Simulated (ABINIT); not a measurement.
## A self-consistent single point of WC (P-6m2, 2 atoms in the cell) with ABINIT

Method: PBE, norm-conserving pseudopotentials (PseudoDojo nc-sr-05 PBE standard) (plane waves; ABINIT 10.0.3).

This input was run:

```
# WC, PseudoDojo nc-sr-05 PBE standard
pp_dirpath "./"
pseudos "W.upf, C.upf"
acell 2.8442586831 2.8442586831 2.7690220000 Angstrom
rprim
         1.0000000000   -0.0000000620    0.0000000000
        -0.4999999463    0.8660254348    0.0000000000
         0.0000000000    0.0000000000    1.0000000000
natom 2
ntypat 2
znucl 74 6
typat 1 2
xred
         0.0000000000    0.0000000000    0.0000000000
         0.6666666667    0.3333333333    0.5000000000
ecut 41 Ha
ixc 11
occopt 3
tsmear 0.00367493
nband 14
kptopt 1
ngkpt 9 9 8
nshiftk 1
shiftk 0 0 0
nstep 60
tolvrs 1.0e-10
prtwf 0
prtden 0
```

Log, with long lists cut:

```
 Symmetries : space group P-6 m 2 (#187); Bravais hP (primitive hexag.)

 -outvars: echo values of preprocessed input variables --------
            acell      5.3748699621E+00  5.3748699621E+00  5.2326932359E+00 Bohr
             ecut      4.10000000E+01 Hartree
              ixc          11
         kptrlatt        9    0    0      0    9    0      0    0    8
          kptrlen      4.18615459E+01
            natom           2
            nband          14
            ngfft          32      32      32
             nkpt          60
            nstep          60
             nsym          12
           ntypat           2
           occopt           3
            rprim      1.0000000000E+00 -6.2000000000E-08  0.0000000000E+00
                      -4.9999994630E-01  8.6602543480E-01  0.0000000000E+00
                       0.0000000000E+00  0.0000000000E+00  1.0000000000E+00
          spgroup         187
           tolvrs      1.00000000E-10
           tsmear      3.67493000E-03 Hartree
            typat      1  2
             xred      0.0000000000E+00  0.0000000000E+00  0.0000000000E+00
                       6.6666666667E-01  3.3333333333E-01  5.0000000000E-01
            znucl       74.00000    6.00000

== DATASET  1 ==================================================================

 Exchange-correlation functional for the present dataset will be:
  GGA: Perdew-Burke-Ernzerhof functional - ixc=11
 Citation for XC functional:
  J.P.Perdew, K.Burke, M.Ernzerhof, PRL 77, 3865 (1996)

 Real(R)+Recip(G) space primitive vectors, cartesian coordinates (Bohr,Bohr^-1):
 R(1)=  5.3748700 -0.0000003  0.0000000  G(1)=  0.1860510  0.1074166  0.0000000
 R(2)= -2.6874347  4.6547741  0.0000000  G(2)=  0.0000000  0.2148332  0.0000000
 R(3)=  0.0000000  0.0000000  5.2326932  G(3)=  0.0000000  0.0000000  0.1911062
 Unit cell volume ucvol=  1.3091573E+02 bohr^3
 Angles (23,13,12)=  9.00000000E+01  9.00000000E+01  1.20000000E+02 degrees

 getcut: wavevector=  0.0000  0.0000  0.0000  ngfft=  32  32  32
         ecut(hartree)=     41.000   => boxcut(ratio)=   2.06550

12 -101130 3 -1 1396                          pspcod,pspxc,lmax,lloc,mmax
     nproj     2     2     2     2

12 -101130 1 -1 1248                          pspcod,pspxc,lmax,lloc,mmax
     nproj     2     2     0     0

   2.88375550E+02                                ecore*ucvol(ha*bohr**3)

_setup2: Arith. and geom. avg. npw (full set) are    1641.909    1641.898

--- !BeginCycle
solver: {iscf: 7, nstep: 60, nline: 4, wfoptalg: 0, }
tolerances: {tolvrs: 1.00E-10, }
...

     iter   Etot(hartree)      deltaE(h)  residm     vres2
 ETOT  1  -81.725936876838    -8.173E+01 4.317E-01 5.847E+02
 ETOT  2  -81.678740942741     4.720E-02 3.909E-02 8.975E+02
 ETOT  3  -81.880755999799    -2.020E-01 3.393E-02 5.384E-01
 ETOT  4  -81.880923548697    -1.675E-04 9.463E-03 4.389E-02
 ETOT  5  -81.880926976381    -3.428E-06 6.068E-03 1.562E-02
 ETOT  6  -81.880930367479    -3.391E-06 5.589E-03 1.233E-03
 ETOT  7  -81.880930668559    -3.011E-07 2.983E-03 6.510E-06
 ETOT  8  -81.880930670126    -1.567E-09 2.450E-03 3.715E-08
 ETOT  9  -81.880930670132    -6.125E-12 1.198E-03 7.022E-09
 ETOT 10  -81.880930670134    -2.188E-12 9.395E-04 2.293E-12

 At SCF step   10       vres2   =  2.29E-12 < tolvrs=  1.00E-10 =>converged.

 Cartesian components of stress tensor (hartree/bohr^3)
  sigma(1 1)= -1.21880893E-03  sigma(3 2)=  0.00000000E+00
  sigma(2 2)= -1.21880894E-03  sigma(3 1)=  0.00000000E+00
  sigma(3 3)= -1.40825213E-03  sigma(2 1)= -1.15782076E-13

 ----iterations are completed or convergence reached----

 reduced coordinates (array xred) for    2 atoms
       0.000000000000      0.000000000000      0.000000000000
       0.666666666667      0.333333333333      0.500000000000
 cartesian forces (eV/Angstrom) at end:
    1     -0.00000000000000    -0.00000000000000    -0.00000000000000
    2     -0.00000000000000    -0.00000000000000    -0.00000000000000
 frms,max,avg= 0.0000000E+00 0.0000000E+00   0.000E+00  0.000E+00  0.000E+00 e/A
 length scales=  5.374869962141  5.374869962141  5.232693235935 bohr
              =  2.844258683100  2.844258683100  2.769022000000 angstroms
 Fermi (or HOMO) energy (hartree) =   0.69454   Average Vxc (hartree)=  -0.53558
 Eigenvalues (hartree) for nkpt=  60  k points:
 kpt#   1, nband= 14, wtk=  0.00154, kpt=  0.0000  0.0000  0.0000 (reduced coord)
  -2.02179   -0.69800   -0.69336   -0.69336    0.14234    0.52009    0.55870    0.55870
   0.69709    0.82412    0.82412    0.91345    0.91345    0.94231
      occupation numbers for kpt#   1
   2.00000    2.00000    2.00000    2.00000    2.00000    2.00000    2.00000    2.00000
   0.66680    0.00000    0.00000    0.00000    0.00000    0.00000
 prteigrs : prtvol=0 or 1, do not print more k-points.

--- !EnergyTerms
comment             : Components of total free energy in Hartree
kinetic             :  2.46903574490243E+01
hartree             :  8.27705945035247E+00
xc                  : -1.88309316258812E+01
Ewald energy        : -6.75085448816851E+01
psp_core            :  2.20275707818789E+00
local_psp           : -4.31178301940697E+01
non_local_psp       :  1.24065785139788E+01
internal            : -8.18805542100927E+01
'-kT*entropy'       : -3.76460041822127E-04
total_energy        : -8.18809306701345E+01
total_energy_eV     : -2.22809343527908E+03
band_energy         : -3.37672234308482E+00
...

-Cartesian components of stress tensor (GPa)         [Pressure=  3.7716E+01 GPa]
- sigma(1 1)= -3.58585908E+01  sigma(3 2)=  0.00000000E+00
- sigma(2 2)= -3.58585909E+01  sigma(3 1)=  0.00000000E+00
- sigma(3 3)= -4.14322012E+01  sigma(2 1)= -3.40642570E-09

 Calculation completed.
```

The run converged in 10 iterations.

The starting cell comes from a database of computed structures (which also holds hypothetical and non-ambient phases and stackings), without a prior relaxation at this level. Its lattice was rescaled by a random factor within 2.5 % of one. Spin polarisation is off. With a pressure of about 38 GPa the cell is away from its equilibrium volume at this level.

Cost on one core of a shared machine: roughly 70 s.
